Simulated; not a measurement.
**Si₂N₂O (Cmc2₁, No. 36)**

Level of theory: PBE (plane waves, PAW).

Numerical settings: plane-wave cutoff 500 eV, scalar-relativistic PAW data made under PBE.

Cell: relaxed at this level.

- volume per atom: 12.18 Å³/atom

Cost on a shared machine: about 4 core-minutes (a rough figure).
